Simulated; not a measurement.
**A computed series for KTaO3: response to strain**

Base system: KTaO$_{3}$ in the cubic perovskite structure (space group Pm-3m, No. 221; a = 3.985 Å).

Strains are applied to the cell, and symmetry holds the atoms on their ideal cubic sites, so a polar distortion, which expansion favours, can't appear.

The values are results of PBEsol, without spin-orbit coupling, not measurements.

Notes on the quantities. energy relative to the base: free energy F.

```tsv
case	volume per atom	pressure	band gap	energy relative to the base	smallest direct gap
base	12.66 Å³	0.00 GPa	2.14 eV	0 meV/atom	2.75 eV
isotropic strain +0.60 %	12.89 Å³	___	2.10 eV	___	2.72 eV
isotropic strain +1.20 %	13.12 Å³	-6.70 GPa	___	+10 meV/atom	2.69 eV
isotropic strain +1.80 %	13.36 Å³	-9.64 GPa	2.02 eV	___	2.65 eV
isotropic strain +2.40 %	13.59 Å³	-12.31 GPa	1.98 eV	+38 meV/atom	2.62 eV
isotropic strain +3.00 %	13.83 Å³	-14.75 GPa	1.94 eV	+59 meV/atom	2.58 eV
```

Q: Fill in the withheld entries from the trend.

A: 
- isotropic strain +0.60 %, pressure: -3.50 GPa
- isotropic strain +0.60 %, energy relative to the base: +2.6 meV/atom
- isotropic strain +1.20 %, band gap: 2.06 eV
- isotropic strain +1.80 %, energy relative to the base: +22 meV/atom

With Ta present, leaving out spin-orbit coupling can change the band edges. No phonon test of stability was made.
